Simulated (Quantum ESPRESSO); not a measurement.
A relaxation of the atoms of Mg₂Si (I4mm, 3 atoms in the cell) with Quantum ESPRESSO.

Method of the run: LDA (PW92), PseudoDojo standard norm-conserving (LDA) pseudopotentials (plane waves; Quantum ESPRESSO).

The input file:

```fortran
&CONTROL
 calculation = 'relax'
 prefix = 'mg2si'
 outdir = './work'
 pseudo_dir = './'
 forc_conv_thr = 7.8e-03
/
&SYSTEM
 ibrav = 7
 celldm(1) = 8.459656962
 celldm(3) = 1.41421356237
 nat = 3
 ntyp = 2
 ecutwfc = 85
 occupations = 'smearing'
 smearing = 'fermi-dirac'
 degauss = 0.000734986
/
&ELECTRONS
 conv_thr = 1.0d-9
 mixing_beta = 0.4
/
&IONS
/
ATOMIC_SPECIES
Mg    24.3050  Mg.upf
Si    28.0850  Si.upf
ATOMIC_POSITIONS {crystal}
Mg    0.500000000   -0.250000000    0.250000000
Mg    1.500000000   -0.750000000    0.750000000
Si    0.047386000   -0.023693000   -0.023693000
K_POINTS {automatic}
6 6 6  0 0 0
```

Log, with long lists cut:

```
     Self-consistent Calculation

     iteration #  1     ecut=    85.00 Ry     beta= 0.40

     Threshold (ethr) on eigenvalues was too large:
     Diagonalizing with lowered threshold

     total energy              =    -245.65785953 Ry
     estimated scf accuracy    <       0.14622302 Ry

     iteration #  2     ecut=    85.00 Ry     beta= 0.40

     total energy              =    -245.67444864 Ry
     estimated scf accuracy    <       0.00967811 Ry

     iteration #  3     ecut=    85.00 Ry     beta= 0.40

     total energy              =    -245.67496608 Ry
     estimated scf accuracy    <       0.00179424 Ry

   [... 4 blocks of this kind left out ...]

     iteration #  8     ecut=    85.00 Ry     beta= 0.40

     total energy              =    -245.67500684 Ry
     estimated scf accuracy    <          2.9E-09 Ry

     iteration #  9     ecut=    85.00 Ry     beta= 0.40
     End of self-consistent calculation

     the Fermi energy is     5.8412 ev

!    total energy              =    -245.67500684 Ry
     estimated scf accuracy    <          3.4E-11 Ry
     smearing contrib. (-TS)   =      -0.00000029 Ry
     internal energy E=F+TS    =    -245.67500655 Ry

     convergence has been achieved in   9 iterations

     Forces acting on atoms (cartesian axes, Ry/au):

     atom    1 type  1   force =     0.00969031   -0.00969031    0.00000000
     atom    2 type  1   force =     0.00969031   -0.00969031    0.00000000
     atom    3 type  2   force =    -0.01938061    0.01938061    0.00000000

     Total force =     0.033568     Total SCF correction =     0.000011

     BFGS Geometry Optimization
     Energy error            =      1.1E-03 Ry
     Gradient error          =      1.9E-02 Ry/Bohr

   [... lines left out ...]
     the Fermi energy is     5.8484 ev
!    total energy              =    -245.67890038 Ry
     Total force =     0.000004     Total SCF correction =     0.000001
     bfgs converged in   6 scf cycles and   5 bfgs steps
   [... lines left out ...]

     End of BFGS Geometry Optimization

     Final energy             =    -245.6789003787 Ry

     File ./work/mg2si.bfgs deleted, as requested
Begin final coordinates

ATOMIC_POSITIONS (crystal)
Mg               0.5157983844       -0.2578991922        0.2421008078
Mg               1.5157983844       -0.7578991922        0.7421008078
Si               0.0157892312       -0.0078946156       -0.0078946156
End final coordinates

   JOB DONE.
```

The run converged.  The full log also holds: “c_bands:  2 eigenvalues not converged”. The full log also holds: “WARNING: bfgs curvature condition failed, Theta= 0.934”.

Summary of the result:
- Free energy E − TS = -3342.6317 eV
- Top of the valence band (on the code's own zero) = 5.77 eV
- Gap on the k-point mesh = 0.15 eV
- Relaxation steps = 5

The starting cell has typed, rounded lattice constants, without a prior relaxation at this level. Its lattice was rescaled by up to half a per cent. For this run, on top of that: one atom moved by 0.15 angstrom. The relaxation keeps the symmetry of its start, so its end need not be a minimum.

Cost on one core of a shared machine: roughly 4 min.
